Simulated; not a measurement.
# Effect of 1 layer on hypothetical CsCl type MoP

Start from MoP in the CsCl type structure (space group Pm-3m, No. 221; a = 2.9745 Å; a hypothetical phase, not in the database extracts checked). Axes: x, y, z lie along the cube axes.

Now apply this change: a free-standing slab of 1 layer (2 atoms, 2 a layer) is cut normal to [110], with 15 Å of vacuum and the in-plane cell held at bulk; the forces on the atoms vanish by symmetry in this flat layer, so the atoms kept their bulk positions, which doesn't show that they are at a minimum.

The values are results of PBEsol (plane waves to 420 eV, PAW, scalar-relativistic without spin-orbit coupling), not measurements. Settings: 16×11×1 k-points, 0.05 eV Fermi–Dirac smearing, for the changed cell.

The layer's space group (with vacuum) amounts to Pmmm (No. 47) and the band gap is still zero.

Final structure:

```
CELL_PARAMETERS angstrom
      2.97453     0.00000     0.00000
      0.00000     4.20662     0.00000
      0.00000     0.00000    15.00000
ATOMIC_POSITIONS crystal
  Mo 0.00000 0.25000 0.50000
  P  0.50000 0.75000 0.50000
```

Cost of the whole job for the changed cell (relaxation, final SCF and bands): roughly 28 core-seconds.

Whether these cells are dynamically stable was not tested. All final runs are without spin polarisation. An odd electron count without spin: MoP. The MoP layer has a high density of states at the Fermi level and may be magnetic at this level of theory.

The program is an electronic-structure code.
